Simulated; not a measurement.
Take TiS$_{2}$ in the CdI2 type structure (space group P-3m1, No. 164; a = 3.410 Å, c = 5.741 Å; layered, stacked along the Cartesian z axis) as the base. Axes: x lies along a and z along c of the hexagonal cell.

Level of theory: Kohn–Sham DFT with the r2SCAN+rVV10 functional, run with PAW and 500 eV plane waves, without spin-orbit coupling.

Before the change:

| Item | Value |
|---|---|
| Valence-band top at Γ | 0.00, 0.00, -0.15 eV |
| Pressure | 0.00 GPa |

Perturbation: uniaxial strain ε_zz = +2.45 %, all other strain components held at zero, atoms relaxed at fixed cell.

**Question.** Estimate the effect on the energy relative to the base, largest internal atomic displacement, valence-band top at Γ and pressure.

**Answer.** The energy grows by 1.3 meV/atom; the largest internal atomic displacement amounts to 0.031 Å; the valence-band top at Γ (three highest levels, from the VBM) changes from 0.00, 0.00, -0.15 eV to 0.00, 0.00, -0.32 eV; the pressure (mean of the normal stresses, compression positive) goes from zero to -0.39 GPa.

The levels and masses belong to the bands next to the band gap. Whether these cells are dynamically stable was not tested. The final runs are not spin-polarised.
